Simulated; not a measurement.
## What pressure 50 GPa does to KNbO3

Consider KNbO$_{3}$ in the cubic perovskite structure (space group Pm-3m, No. 221; a = 4.027 Å).

Perturbation: cell and atoms relaxed at a pressure of 50 GPa.

Method: PBE, PAW, cutoff 420 eV, no SOC, earlier PAW set. Settings: 8×8×8 k-points, 0.05 eV Fermi–Dirac smearing.

The volume per atom falls by 2.234 Å³, from 13.06 Å³ to 10.82 Å³ and the density goes up by 0.94 g/cm³ to 5.52 g/cm³. The lattice parameter a decreases by 0.244 Å (4.027 Å → 3.783 Å) and the shortest interatomic distance decreases by 0.122 Å, from 2.013 Å to 1.891 Å. The band gap goes up by 0.362 eV (1.53 eV → 1.90 eV) and the gap character is still indirect, R → Γ. The smallest direct gap goes up by 0.21 eV (2.19 eV → 2.40 eV) and the width of the top valence band rises by 0.24 eV, from 1.06 eV to 1.30 eV.

Final structure:

```
KNbO3
1.0
    3.78253     0.00000     0.00000
    0.00000     3.78253     0.00000
    0.00000     0.00000     3.78253
K Nb O
1 1 3
Direct
  0.00000   0.00000   0.00000
  0.50000   0.50000   0.50000
  0.00000   0.50000   0.50000
  0.50000   0.50000   0.00000
  0.50000   0.00000   0.50000
```

Load acts through the strain it causes; cell and atoms are relaxed under it. Stability against distortions was not tested. Competing high-pressure phases were not computed. Many cubic perovskites are stable only at high temperature; tilts and polar distortions were not tested. This is not the structure that KNbO3 has at room temperature and ambient pressure.
